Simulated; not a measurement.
Start of a relaxation of (MgS)4/(CdS)5 zinc blende (111) superlattice on CdS (MgS and CdS held in this type, which need not be the stable form):

```xyz
18
Lattice="4.1908 0.0000 0.0000 -2.0954 3.6293 0.0000 0.0000 0.0000 29.8553" Properties=species:S:1:pos:R:3 pbc="T T T"
Mg     0.0000     0.0000     0.0000
S      0.0000     0.0000     2.3900
Mg     0.0000     2.4196     3.1867
S      0.0000     2.4196     5.5767
Mg     2.0954     1.2098     6.3734
S      2.0954     1.2098     8.7634
Mg     0.0000     0.0000     9.5601
S      0.0000     0.0000    11.9501
Cd     0.0000     2.4196    12.8055
S      0.0000     2.4196    15.3718
Cd     2.0954     1.2098    16.2272
S      2.0954     1.2098    18.7935
Cd     0.0000     0.0000    19.6489
S      0.0000     0.0000    22.2152
Cd     0.0000     2.4196    23.0707
S      0.0000     2.4196    25.6369
Cd     2.0954     1.2098    26.4924
S      2.0954     1.2098    29.0587
```

The numbers are results of PBE (plane waves to 420 eV, PAW), not measurements. Spin–orbit coupling is left out. Its k-point mesh 9×9×1, Fermi–Dirac width 0.01 eV.

Held fixed: cell quantities a, b, angles; free forces relaxed under 0.02 eV/Å.

Question: What does it relax into, and how much energy is released?

Answer: The energy falls by 0.084 eV, and the end has space group P3m1, which the start had and the run cannot lower.

```xyz
18
Lattice="4.1908 0.0000 0.0000 -2.0954 3.6293 0.0000 0.0000 0.0000 29.8778" Properties=species:S:1:pos:R:3 pbc="T T T"
Mg     0.0000     0.0000    -0.0697
S      0.0000     0.0000     2.3999
Mg     0.0000     2.4196     3.1290
S      0.0000     2.4196     5.5966
Mg     2.0954     1.2098     6.3261
S      2.0954     1.2098     8.7935
Mg     0.0000     0.0000     9.5152
S      0.0000     0.0000    11.9802
Cd     0.0000     2.4196    12.8380
S      0.0000     2.4196    15.4052
Cd     2.0954     1.2098    16.2569
S      2.0954     1.2098    18.8254
Cd     0.0000     0.0000    19.6775
S      0.0000     0.0000    22.2457
Cd     0.0000     2.4196    23.0983
S      0.0000     2.4196    25.6669
Cd     2.0954     1.2098    26.5285
S      2.0954     1.2098    29.1012
```
